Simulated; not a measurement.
```yaml
crystal:
  lattice:
    - [4.13057, 0.00000, 0.00000]
    - [-2.06529, 3.57718, 0.00000]
    - [0.00000, 0.00000, 39.63993]
  atoms:
    - { symbol: Ga, position: [0.33333, 0.66667, 0.99986] }
    - { symbol: As, position: [0.33333, 0.66667, 0.06298] }
    - { symbol: Ga, position: [0.66667, 0.33333, 0.08344] }
    - { symbol: As, position: [0.66667, 0.33333, 0.14660] }
    - { symbol: Ga, position: [0.33333, 0.66667, 0.16709] }
    - { symbol: As, position: [0.33333, 0.66667, 0.23025] }
    - { symbol: Ga, position: [0.66667, 0.33333, 0.25074] }
    - { symbol: As, position: [0.66667, 0.33333, 0.31391] }
    - { symbol: Ga, position: [0.33333, 0.66667, 0.33439] }
    - { symbol: As, position: [0.33333, 0.66667, 0.39756] }
    - { symbol: Ga, position: [0.66667, 0.33333, 0.41812] }
    - { symbol: As, position: [0.66667, 0.33333, 0.48129] }
    - { symbol: Al, position: [0.33333, 0.66667, 0.50125] }
    - { symbol: As, position: [0.33333, 0.66667, 0.56416] }
    - { symbol: Al, position: [0.66667, 0.33333, 0.58430] }
    - { symbol: As, position: [0.66667, 0.33333, 0.64718] }
    - { symbol: Al, position: [0.33333, 0.66667, 0.66733] }
    - { symbol: As, position: [0.33333, 0.66667, 0.73021] }
    - { symbol: Al, position: [0.66667, 0.33333, 0.75035] }
    - { symbol: As, position: [0.66667, 0.33333, 0.81323] }
    - { symbol: Al, position: [0.33333, 0.66667, 0.83336] }
    - { symbol: As, position: [0.33333, 0.66667, 0.89624] }
    - { symbol: Al, position: [0.66667, 0.33333, 0.91628] }
    - { symbol: As, position: [0.66667, 0.33333, 0.97921] }
```

Computed with PBE (plane waves to 420 eV, PAW). No spin–orbit coupling; PBE gaps are too small against experiment. Its k-point mesh 9×9×1, Fermi–Dirac width 0.01 eV.

Question: This cell holds two materials in layers. Name them, and give its gap.

Answer: A (0001) superlattice of 6 layers of GaAs and 6 of AlAs (both in the wurtzite type), in-plane lattice that of GaAs strained by +2 %; the cell holds Ga6As12Al6 (GaAs and AlAs held in this type, which need not be the stable form).
The strain of bulk GaAs held on this lattice, in plane and along the normal comes out as +2.00 %, then -0.59 %, the strain of bulk AlAs held on this lattice, in plane and along the normal comes out as +2.19 %, then -0.90 % and the PBE gap of the superlattice over the mesh and listed points off it is 0.42 eV. The slope of the mean potential energy in GaAs is -0.5 MV/cm × e and the slope of the mean potential energy in AlAs comes out as +0.4 MV/cm × e.
